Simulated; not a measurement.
Effect of non-magnetic on CoTe2

Start from CoTe₂ (space group Pnnm, No. 58; a = 5.259 Å, b = 6.192 Å, c = 3.862 Å; non-magnetic).

Now apply this change: spin polarisation is switched off and the cell is relaxed again.

Level of theory: PBEsol (PAW, scalar-relativistic without spin-orbit coupling). k-mesh 9×8×12 (Γ-centred); smearing 0.05 eV (Fermi–Dirac).

| quantity | base | changed | shift |
|---|---|---|---|
| volume per atom | 20.96 Å³ | 20.96 Å³ | 0.00 Å³ |
| space group (of the atoms, moments ignored) | Pnnm (No. 58) | Pnnm (No. 58) | – |
| shortest interatomic distance | 2.537 Å | 2.537 Å | 0.000 Å |
| energy relative to the base (σ→0) (to 0.01 eV only: unlike meshes or grids) | 0.00 eV/atom | 0.00 eV/atom | 0.00 eV/atom |
| band gap | zero | zero | – |

Final structure:

```xyz
6
Lattice="5.2586 0.0000 0.0000 0.0000 6.1918 0.0000 0.0000 0.0000 3.8619" Properties=species:S:1:pos:R:3 pbc="T T T"
Co     0.0000     0.0000     0.0000
Co     2.6293     3.0959     1.9310
Te     1.2064     2.2316     0.0000
Te     4.0523     3.9602     0.0000
Te     3.8357     0.8643     1.9310
Te     1.4229     5.3275     1.9310
```

Cost of the whole job for the changed cell (relaxation, final SCF and bands): roughly 7 core-minutes.

Stability against distortions was not tested. Seeded moments were not kept for the base. The final runs are not spin-polarised.
